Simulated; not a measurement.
Start of a relaxation of Al(As,N) alloy cell Al4As3N (zinc blende start), prepared with a machine-learned potential:

```yaml
crystal:
  lattice:
    - [0.00000, 5.44100, 5.44100]
    - [5.44198, 0.04376, 5.39724]
    - [5.44198, 5.39724, 0.04376]
  atoms:
    - { symbol: Al, position: [0.93299, 0.02095, 0.02095] }
    - { symbol: Al, position: [0.99522, 0.00478, 0.50478] }
    - { symbol: Al, position: [0.99522, 0.50478, 0.00478] }
    - { symbol: Al, position: [0.93299, 0.52095, 0.52095] }
    - { symbol: Al, position: [0.52511, 0.02095, 0.02095] }
    - { symbol: Al, position: [0.53824, 0.96176, 0.46176] }
    - { symbol: Al, position: [0.53824, 0.46176, 0.96176] }
    - { symbol: Al, position: [0.52511, 0.52095, 0.52095] }
    - { symbol: As, position: [0.13344, 0.11656, 0.11656] }
    - { symbol: As, position: [0.13835, 0.12587, 0.62587] }
    - { symbol: As, position: [0.13835, 0.62587, 0.12587] }
    - { symbol: As, position: [0.13344, 0.61656, 0.61656] }
    - { symbol: N, position: [0.62675, 0.12325, 0.12325] }
    - { symbol: As, position: [0.60991, 0.12587, 0.62587] }
    - { symbol: As, position: [0.60991, 0.62587, 0.12587] }
    - { symbol: N, position: [0.62675, 0.62325, 0.62325] }
```

Computed with PBE (plane waves to 420 eV, PAW). Scalar-relativistic, without spin–orbit coupling. Its k-point mesh 4×4×4, Fermi–Dirac width 0.01 eV.

Held fixed: nothing of the cell; free forces relaxed under 0.03 eV/Å.

Question: What does it relax into, and how much energy is released?

Answer: The energy falls by 0.388 eV, and the end has space group Amm2, which the start had and the run cannot lower.

```yaml
crystal:
  lattice:
    - [0.00000, 5.42949, 5.42949]
    - [5.37720, 0.02428, 5.40521]
    - [5.37720, 5.40521, 0.02428]
  atoms:
    - { symbol: Al, position: [0.94565, 0.01661, 0.01661] }
    - { symbol: Al, position: [0.99814, 0.00186, 0.50186] }
    - { symbol: Al, position: [0.99814, 0.50186, 0.00186] }
    - { symbol: Al, position: [0.94565, 0.51661, 0.51661] }
    - { symbol: Al, position: [0.52114, 0.01661, 0.01661] }
    - { symbol: Al, position: [0.52880, 0.97120, 0.47120] }
    - { symbol: Al, position: [0.52880, 0.47120, 0.97120] }
    - { symbol: Al, position: [0.52114, 0.51661, 0.51661] }
    - { symbol: As, position: [0.13167, 0.11833, 0.11833] }
    - { symbol: As, position: [0.12756, 0.12690, 0.62690] }
    - { symbol: As, position: [0.12756, 0.62690, 0.12690] }
    - { symbol: As, position: [0.13167, 0.61833, 0.61833] }
    - { symbol: N, position: [0.62840, 0.12160, 0.12160] }
    - { symbol: As, position: [0.61865, 0.12690, 0.62690] }
    - { symbol: As, position: [0.61865, 0.62690, 0.12690] }
    - { symbol: N, position: [0.62840, 0.62160, 0.62160] }
```
